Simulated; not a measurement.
A periodic model of hydrogenated amorphous carbon (C60H16):

```xyz
76
Lattice="8.3881 0.0000 0.0000 0.0000 8.3881 0.0000 0.0000 0.0000 8.3881" Properties=species:S:1:pos:R:3 pbc="T T T"
C      5.8188     0.0290     5.1802
C      1.6576     7.5087     1.6831
C      0.0184     8.0880     4.3946
C      1.2374     4.4987     7.4452
C      6.0905     5.5884     5.3692
C      1.2866     2.4258     4.3023
C      2.3101     1.9705     5.2500
C      7.7651     3.6923     4.6689
C      7.2760     8.0373     5.4491
C      7.2406     1.8021     0.5283
C      7.5516     0.0295     2.1829
C      3.6165     5.2834     4.6269
C      5.7135     5.3944     6.8245
C      3.4404     2.0942     7.2061
C      2.2048     4.1904     6.5299
C      8.0648     1.7645     6.4900
C      5.8864     8.3794     7.9158
C      1.9219     2.6385     0.6714
C      3.8882     0.8425     6.4876
C      5.0545     7.6507     0.5219
C      7.8100     6.4259     7.8048
C      0.9148     3.2536     8.2594
C      5.9018     5.3878     0.8240
C      3.0882     7.5551     1.5915
C      4.9509     6.3140     1.1193
C      4.9740     2.8084     3.1719
C      8.3374     2.5493     5.1845
C      1.0478     0.3458     0.9289
C      1.5619     3.9087     3.9048
C      4.0548     0.0558     0.9744
C      4.4100     1.5225     0.9336
C      6.5535     5.6140     7.8915
C      2.5603     2.7747     6.3243
C      5.0627     8.2931     6.5896
C      5.5355     3.4844     4.0834
C      3.6883     6.3371     1.8453
C      0.6823     5.9054     7.6270
C      4.9942     7.4784     4.2902
C      0.3255     4.4350     3.7614
C      3.3252     2.2992     0.1845
C      4.3427     5.0183     7.0022
C      8.1129     6.6439     4.1694
C      0.1187     5.7524     3.0472
C      2.7357     4.8080     3.6670
C      2.6283     5.4176     2.3106
C      3.0290     0.7369     5.4214
C      7.7749     0.4200     6.6380
C      3.3879     4.9452     6.0231
C      1.4139     1.6396     1.6864
C      5.8096     1.4638     0.0204
C      7.2473     6.5185     5.1875
C      7.4283     8.0217     7.9087
C      7.9172     0.4000     0.7813
C      4.9430     1.8368     2.2823
C      7.9761     2.6189     7.8467
C      0.9744     1.5872     2.9903
C      6.3958     4.2134     4.7875
C      4.8676     6.1625     4.5766
C      1.3390     6.2829     2.2861
C      8.3624     0.4995     3.1739
H      0.9665     8.2486     4.9202
H      1.5439     0.3641     8.3342
H      5.6146     2.1454     7.5765
H      1.4729     6.6449     7.4503
H      7.2433     2.3867     1.4542
H      5.7263     1.0965     2.5046
H      4.2895     7.9569     3.6236
H      5.7470     1.0611     4.8237
H      7.6477     5.6380     2.3521
H      6.8135     7.6511     2.4069
H      2.9421     8.2803     4.7558
H      4.6268     7.2950     6.5993
H      6.0020     4.4411     1.3586
H      4.0195     4.7295     7.9940
H      7.3105     3.4514     7.5685
H      2.4526     4.6165     1.5636
```

Computed with PBE-D3(BJ), scalar-relativistic without spin-orbit coupling (plane waves to 420 eV, PAW).

It comes from a melt-quench run on a machine-learned potential (CHGNet), relaxed afterwards by DFT. The hot cell started wider than the set density and was brought back towards it in steps. It is the lowest in DFT energy of 2 quenches. It is a model cell: composition and starting density were chosen by hand, and all elements were melted together. The geometry includes D3(BJ) dispersion. A short ab initio anneal came between quench and relaxation. Its density started from a set value of 2.26 and ended at 2.07 g/cm³. The quench (nominally 640 K/ps over its main leg) was far faster than any real one, so the model tends to hold more defects than a real film. One small periodic cell is one sample of the glass; other quenches scatter about these values. The volume was free in the relaxation, at fixed shape. Stress components on the final sampling reach 1.5 GPa.

Neighbours within C-C 1.80 Å, C-H 1.30 Å, H-H 0.90 Å count as bonded.

Question: Give the coordination numbers, mean bond lengths and angles.

Answer: 
The mean coordination of C is 3.23 (2 with 2, 42 with 3, 16 with 4) and the mean coordination of H is 1.00 (16 with 1). The mean C-C bond comes out as 1.479 Å (spread 0.081 Å, 89 counted), the mean C-H bond comes out as 1.094 Å (spread 0.009 Å, 16 counted) and the bond angle at C is mean 115.4°, spread 11.2°.
